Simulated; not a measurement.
**How a calculation on a (111) slab of Pd (cut from a parent of space group no. 225; 12 atoms in the cell) responds to its settings**

```
Pd
1.0
    5.57425     0.00000     0.00000
    2.78712     4.82744     0.00000
    0.00000     0.00000    18.52330
Pd
12
Cartesian
  5.99232   3.45967   6.99999
  1.81163   1.04595   6.99999
  4.59876   1.04595   6.99999
  3.20519   3.45967   6.99999
  3.20519   1.85052   9.26171
  7.38587   4.26424   9.26171
  4.59875   4.26424   9.26171
  5.99231   1.85052   9.26171
  0.41807   0.24137  11.52331
  4.59875   2.65509  11.52331
  1.81163   2.65509  11.52331
  3.20519   0.24137  11.52331
```

Base run A: PBE, PAW files, self-consistent single point.

Its settings: basis.ecutwfc = 30.9 Ry; kpoints.mp_grid.grid = 7 7 1; hamiltonian.xc = pbe; hamiltonian.pseudopotentials = {kind: paw} (the program's default PAW files); scf.occupations.method = cold; scf.occupations.width = 0.0073 Ry; efield.axis = 3; efield.dipole_correction = true.

The starting cell comes from a database of computed structures (which also holds hypothetical and non-ambient phases and stackings), without a prior relaxation at this level. The slab is cut from that crystal, and its faces are unrelaxed. Its lattice was rescaled in the plane by a random factor within 2.5 % of one. Spin polarisation is off.

Runs:
- B: hamiltonian.xc: pbe → lda [LDA (PW92)]
- C: hamiltonian.xc: pbe → pbesol [PBEsol]
- D: hamiltonian.xc: pbe → rpbe [RPBE]
- E: hamiltonian.xc: pbe → revpbe [revPBE]
- F: hamiltonian.xc: pbe → blyp [BLYP]
- G: basis.ecutwfc: 30.9 Ry → 36.7 Ry; hamiltonian.xc: pbe → r2scan [r2SCAN]

**Question.** What does run C change against A?

**Answer.** The largest force goes from 0.090 to 0.308 eV/Å, and it turns round: the outer layers are pushed outward in A and inward in C.

**Question.** What does run G change against A?

**Answer.** The largest force goes from 0.090 to 0.061 eV/Å, and it turns round: the outer layers are pushed outward in A and inward in G.

```json
[
 {"run": "A", "largest force (eV/Å)": "0.090"},
 {"run": "B", "largest force (eV/Å)": "0.548"},
 {"run": "C", "largest force (eV/Å)": "0.308"},
 {"run": "D", "largest force (eV/Å)": "0.288"},
 {"run": "E", "largest force (eV/Å)": "0.233"},
 {"run": "F", "largest force (eV/Å)": "0.525"},
 {"run": "G", "largest force (eV/Å)": "0.061"}
]
```

Keys are those of the program.
